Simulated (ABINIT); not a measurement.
```
CELL_PARAMETERS angstrom
      0.00000     3.75057     3.75057
      3.75057     0.00000     3.75057
      3.75057     3.75057     0.00000
ATOMIC_POSITIONS crystal
  Na 0.50385 0.50385 0.50385
  Na 0.75000 0.75000 0.75000
  Tl 0.00000 0.00000 0.00000
  Tl 0.25000 0.25000 0.25000
```

Level of theory: LDA (PW92), PAW (JTH v2.0 LDA PAW) (plane waves; ABINIT).

The set-up and first iterations of an ABINIT log for NaTl (R3m, 4 atoms in the cell):

```
 Symmetries : space group R3 m (#160); Bravais hR (rhombohedral)

 -outvars: echo values of preprocessed input variables --------
            acell      1.0023304190E+01  1.0023304190E+01  1.0023304190E+01 Bohr
             ecut      3.00000000E+01 Hartree
           enunit           2
              ixc       -1012
         kptrlatt        4    0    0      0    4    0      0    0    4
          kptrlen      4.00932168E+01
            natom           4
            nband          22
            ngfft          50      50      50
          ngfftdg          72      72      72
             nkpt          13
            nstep         100
             nsym           6
           ntypat           2
           occopt           7
        pawecutdg      6.00000000E+01 Hartree
         pawxcdev           0
            rprim     -0.0000000000E+00  7.0710678120E-01  7.0710678120E-01
                       7.0710678120E-01 -0.0000000000E+00  7.0710678120E-01
   [... lines left out ...]
           useylm           1
             xred      5.0384800000E-01  5.0384800000E-01  5.0384800000E-01
                       7.5000000000E-01  7.5000000000E-01  7.5000000000E-01
                       0.0000000000E+00  0.0000000000E+00  0.0000000000E+00
                       2.5000000000E-01  2.5000000000E-01  2.5000000000E-01
            znucl       11.00000   81.00000

== DATASET  1 ==================================================================

 Real(R)+Recip(G) space primitive vectors, cartesian coordinates (Bohr,Bohr^-1):
 R(1)=  0.0000000  7.0875464  7.0875464  G(1)= -0.0705463  0.0705463  0.0705463
 R(2)=  7.0875464  0.0000000  7.0875464  G(2)=  0.0705463 -0.0705463  0.0705463
 R(3)=  7.0875464  7.0875464  0.0000000  G(3)=  0.0705463  0.0705463 -0.0705463
 Unit cell volume ucvol=  7.1206188E+02 bohr^3
 Angles (23,13,12)=  6.00000000E+01  6.00000000E+01  6.00000000E+01 degrees

 Coarse grid specifications (used for wave-functions):

 getcut: wavevector=  0.0000  0.0000  0.0000  ngfft=  50  50  50
         ecut(hartree)=     30.000   => boxcut(ratio)=   2.02398

 Fine grid specifications (used for densities):

 getcut: wavevector=  0.0000  0.0000  0.0000  ngfft=  72  72  72
         ecut(hartree)=     60.000   => boxcut(ratio)=   2.06006

   3.39904176E+03                                ecore*ucvol(ha*bohr**3)

_setup2: Arith. and geom. avg. npw (full set) are    5593.828    5593.820
--- !BeginCycle
solver: {iscf: 17, nstep: 100, nline: 4, wfoptalg: 10, }
tolerances: {tolvrs: 1.00E-10, }
...

     iter   Etot(hartree)      deltaE(h)  residm     nres2
 ETOT  1  -187.89637385881    -1.879E+02 9.429E+00 1.722E+02
 ETOT  2  -199.01259110880    -1.112E+01 5.841E-01 1.741E+02
 ETOT  3  -198.97223755722     4.035E-02 6.359E-02 4.376E+01
 ETOT  4  -198.93928275361     3.295E-02 3.550E-02 1.130E+01
 ETOT  5  -198.93168840377     7.594E-03 2.141E-02 3.623E+00
```

Q: How does the run end?

A: The run ended unconverged after 100 iterations. It gives no final result for the task that was set. The 22 bands are just enough for the 44 electrons, so every band is held full and the smearing has no empty states to work with. ABINIT warns that more bands are needed, so the energy, forces and Fermi level below aren't to be trusted. The log goes on:

```
   [... 91 lines left out ...]
 ETOT 97  -198.92820755377    -1.242E-08 3.571E-07 1.667E-07
 ETOT 98  -198.92820756635    -1.258E-08 1.222E-06 1.972E-07
 ETOT 99  -198.92820757896    -1.261E-08 3.926E-07 1.399E-07
 ETOT  100  -198.92820759173    -1.277E-08 1.191E-06 2.240E-07

 Cartesian components of stress tensor (hartree/bohr^3)
  sigma(1 1)=  6.28420949E-05  sigma(3 2)=  1.60590799E-06
  sigma(2 2)=  6.28420949E-05  sigma(3 1)=  1.60590799E-06
  sigma(3 3)=  6.28420949E-05  sigma(2 1)=  1.60590799E-06
 scprqt:  WARNING -
  nstep=  100 was not enough SCF cycles to converge;
  density residual=  2.240E-07 exceeds tolvrs=  1.000E-10

 ----iterations are completed or convergence reached----

 reduced coordinates (array xred) for    4 atoms
       0.503848000000      0.503848000000      0.503848000000
       0.750000000000      0.750000000000      0.750000000000
       0.000000000000      0.000000000000      0.000000000000
       0.250000000000      0.250000000000      0.250000000000
 cartesian forces (eV/Angstrom) at end:
    1     -0.02745139224126    -0.02745139224126    -0.02745139224126
    2      0.00931496047905     0.00931496047905     0.00931496047905
    3     -0.04052906564362    -0.04052906564362    -0.04052906564362
    4      0.05866549740584     0.05866549740584     0.05866549740584
 frms,max,avg= 3.8485689E-02 5.8665497E-02  -1.424E-04 -1.424E-04 -1.424E-04 e/A
 length scales= 10.023304190165 10.023304190165 10.023304190165 bohr
   [... lines left out ...]
 Fermi (or HOMO) energy (hartree) =   0.19838   Average Vxc (hartree)=  -0.32080
 Fermi (or HOMO) energy (eV) =   5.39829   Average Vxc (eV)=  -8.72951
   [... lines left out ...]
local_psp           : -1.70245827843331E+02
internal            : -1.98928207757391E+02
'-kT*entropy'       : -1.57145148001568E-15
total_energy        : -1.98928207757391E+02
total_energy_eV     : -5.41311182186821E+03
...

-Cartesian components of stress tensor (GPa)         [Pressure= -1.8489E+00 GPa]
- sigma(1 1)=  1.84887795E+00  sigma(3 2)=  4.72474364E-02
- sigma(2 2)=  1.84887795E+00  sigma(3 1)=  4.72474364E-02
- sigma(3 3)=  1.84887795E+00  sigma(2 1)=  4.72474364E-02

 Calculation completed.
```

The starting cell comes from a database of computed structures (which also holds hypothetical and non-ambient phases and stackings), without a prior relaxation at this level. Its lattice was rescaled by up to half a per cent. One atom was moved a little off its site on purpose.

The run was DFT, LDA (PW92), plane waves, PAW (JTH v2.0 LDA PAW). Main settings of its input:

```
key                                          value
----------  --------------------------------------
pseudos     [Na.LDA_PW-JTH.xml, Tl.LDA_PW-JTH.xml]
ecut                                         30 Ha
pawecutdg                                    60 Ha
pawxcdev                                         0
occopt                                           7
tsmear                                      0.1 eV
ngkpt                                        4 4 4
nshiftk                                          1
shiftk                                       0 0 0
potentials                        JTH v2.0 LDA PAW
nband                                           22
kptopt                                           1
```
